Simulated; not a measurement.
ZnS, pressure series

The reference is ZnS (space group R3m, No. 160; a = 3.784 Å, c = 27.900 Å (hexagonal axes)).

Cell and atoms are relaxed at each pressure.

Calculations: unnamed code, PBEsol, PAW, cutoff 420 eV, spin-orbit coupling left out.

Notes on the quantities. enthalpy: H = E + PV relative to the base's energy.

```
change            band gap     density       enthalpy
----------------  --------  ----------  -------------
base               2.13 eV  4.21 g/cm³              –
pressure 0.3 GPa   2.15 eV  4.23 g/cm³  +0.04 eV/atom
pressure 0.7 GPa   2.17 eV  4.25 g/cm³  +0.08 eV/atom
pressure 1.5 GPa   2.21 eV  4.29 g/cm³  +0.18 eV/atom
pressure 3 GPa     2.29 eV  4.36 g/cm³  +0.35 eV/atom
pressure 5 GPa           …           …  +0.58 eV/atom
pressure 7.5 GPa   2.48 eV  4.56 g/cm³  +0.86 eV/atom
```

Task: Some entries are withheld; estimate them.

Result: 
- pressure 5 GPa, band gap: 2.38 eV
- pressure 5 GPa, density: 4.45 g/cm³

Load acts through the strain it causes; cell and atoms are relaxed under it. No phonon test of stability was made. No other phases were tried under pressure. This is not the structure that ZnS has at room temperature and ambient pressure.
